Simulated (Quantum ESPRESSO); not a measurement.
**Effort and miss along a sweep of ecutwfc: Si3N4 (P1, 14 atoms in the cell)**

Cell: a = 7.6045 Å, b = 7.6045 Å, c = 2.9052 Å, α = 90.00°, β = 90.00°, γ = 120.00°.

Level of theory: PBEsol, GBRV 1.5 ultrasoft (PBESOL) pseudopotentials (plane waves; Quantum ESPRESSO).

Base settings: ecutwfc = 40 Ry; ecutrho = 200 Ry; occupations = smearing; smearing = gauss; degauss = 0.00147 Ry; potentials = {Si: si_pbesol_v1.uspp.F.UPF, N: n_pbesol_v1.2.uspp.F.UPF}; K_POINTS = automatic 2 2 6 0 0 0; conv_thr = 1e-08 Ry; mixing_beta = 0.3.

Misses are taken against the tightest run, 80 Ry (ecutrho: 200 Ry → 400 Ry), which need not be fully converged itself. The energy is the free energy per atom.

The count of work is k-points × plane waves × bands × iterations; it is no time, and leaves out set-up, grids and terms that scale otherwise. Core times come from one kind of shared machine and are given to one figure; runs under 30 s give none.

The starting cell comes from a database of computed structures (which also holds hypothetical and non-ambient phases and stackings), without a prior relaxation at this level. Its atoms were displaced at random from the sites of space group no. 176. In the base run, with a pressure of about 5 GPa the cell is away from its equilibrium volume at this level. In the base run, forces exceed 1 eV/Å.

The runs (ecutwfc): 16 Ry (ecutrho: 200 Ry → 80 Ry) | 20 Ry (ecutrho: 200 Ry → 100 Ry) | 24 Ry (ecutrho: 200 Ry → 120 Ry) | 28 Ry (ecutrho: 200 Ry → 140 Ry) | 32 Ry (ecutrho: 200 Ry → 160 Ry) | 36 Ry (ecutrho: 200 Ry → 180 Ry) | 40 Ry | 46 Ry (ecutrho: 200 Ry → 230 Ry) | 52 Ry (ecutrho: 200 Ry → 260 Ry) | 60 Ry (ecutrho: 200 Ry → 300 Ry) | 70 Ry (ecutrho: 200 Ry → 350 Ry) | 80 Ry (ecutrho: 200 Ry → 400 Ry).

**Question.** Which is the coarsest setting among those run that, with all tighter ones, holds the energy within 2 meV/atom of the reference, and what does it save?

**Answer.** 60 Ry (ecutrho: 200 Ry → 300 Ry), off by 0.74 meV/atom; its saving against the reference is no more than about a factor of 2 in the count of work.

**Question.** What does the step from 32 Ry (ecutrho: 200 Ry → 160 Ry) to 60 Ry (ecutrho: 200 Ry → 300 Ry) buy?

**Answer.** It takes the miss in the energy from 28 to 0.74 meV/atom, for 2.5 times the count of work and roughly 3 times the time.

| ecutwfc | energy less reference (meV/atom) | pressure less reference (GPa) | largest difference in the force on any atom (eV/Å) | count of work / reference | core time / reference (rough) |
|---|---|---|---|---|---|
| 16 Ry (ecutrho: 200 Ry → 80 Ry) | 2861.65 | -99.39 | 0.653 | 0.082 | – |
| 20 Ry (ecutrho: 200 Ry → 100 Ry) | 1085.88 | -54.41 | 0.185 | 0.13 | – |
| 24 Ry (ecutrho: 200 Ry → 120 Ry) | 371.84 | -25.14 | 0.115 | 0.17 | 0.2 |
| 28 Ry (ecutrho: 200 Ry → 140 Ry) | 107.96 | -9.68 | 0.038 | 0.21 | 0.2 |
| 32 Ry (ecutrho: 200 Ry → 160 Ry) | 27.78 | -3.05 | 0.011 | 0.26 | 0.2 |
| 36 Ry (ecutrho: 200 Ry → 180 Ry) | 8.06 | -0.63 | 0.005 | 0.30 | 0.3 |
| 40 Ry | 4.87 | 0.03 | 0.003 | 0.36 | 0.3 |
| 46 Ry (ecutrho: 200 Ry → 230 Ry) | 4.40 | 0.00 | 0.002 | 0.44 | 0.4 |
| 52 Ry (ecutrho: 200 Ry → 260 Ry) | 2.77 | -0.10 | 0.002 | 0.53 | 0.5 |
| 60 Ry (ecutrho: 200 Ry → 300 Ry) | 0.74 | -0.04 | 0.000 | 0.65 | 0.6 |
| 70 Ry (ecutrho: 200 Ry → 350 Ry) | 0.22 | 0.05 | 0.000 | 0.82 | 0.8 |
| 80 Ry (ecutrho: 200 Ry → 400 Ry) | 0.00 | 0.00 | 0.000 | 1.0 | 1 |
